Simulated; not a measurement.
Consider CaS in the rock salt structure (space group Fm-3m, No. 225; a = 5.712 Å). Axes: x, y, z lie along the cube axes.

All numbers come from an electronic-structure code, PBE, PAW, cutoff 420 eV, spin-orbit coupling left out.

For the base:

The electron mass is 1.4 mₑ along k, 0.31 mₑ across (at X).

Perturbation: tensile biaxial strain of 0.50 % in the plane normal to [001], as in epitaxy on a mismatched substrate; the out-of-plane cell vector and the atoms relax.

Predict the new electron mass and out-of-plane strain.

The electron mass changes from 1.4 mₑ along k, 0.31 mₑ across (at X) to 1.4 mₑ along k, 0.32 mₑ across (at X); the out-of-plane strain is -0.20 %.

The levels and masses belong to the bands next to the band gap. Masses are band curvatures over ±0.01 Å⁻¹ around the edge. Along k means along the line from Γ to the band edge. Whether these cells are dynamically stable was not tested.
